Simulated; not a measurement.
The reference is Sr in the fcc (Cu type) structure (space group Fm-3m, No. 225; a = 5.9225 Å). Axes: x, y, z lie along the cube axes.

Calculations: PBEsol (PAW, no spin-orbit coupling).

Strains are applied to the cell and any free atomic positions relax; under biaxial strain the out-of-plane vector relaxes too.

One change was made to it. Results:

The energy goes up by 1.8 meV/atom; the pressure (mean of the normal stresses, compression positive) goes from zero to 0.2 GPa; the shortest interatomic distance shrinks by 0.084 Å (4.188 Å → 4.104 Å).

**Question.** What was done to the base?
A) biaxial strain −1.00 %, plane normal [001], relaxed out of plane
B) biaxial strain −3.00 %, plane normal [001], relaxed out of plane
C) biaxial strain +3.00 %, plane normal [001], relaxed out of plane
D) biaxial strain −2.00 %, plane normal [001], relaxed out of plane
E) biaxial strain +0.50 %, plane normal [001], relaxed out of plane

**Answer.** D, biaxial strain −2.00 %, plane normal [001], relaxed out of plane. For comparison, the shortest interatomic distance in the other runs: biaxial strain −3.00 %, plane normal [001], relaxed out of plane gives 4.062 Å; biaxial strain +0.50 %, plane normal [001], relaxed out of plane gives 4.184 Å; biaxial strain −1.00 %, plane normal [001], relaxed out of plane gives 4.146 Å; biaxial strain +3.00 %, plane normal [001], relaxed out of plane gives 4.154 Å.

Whether these cells are dynamically stable was not tested.
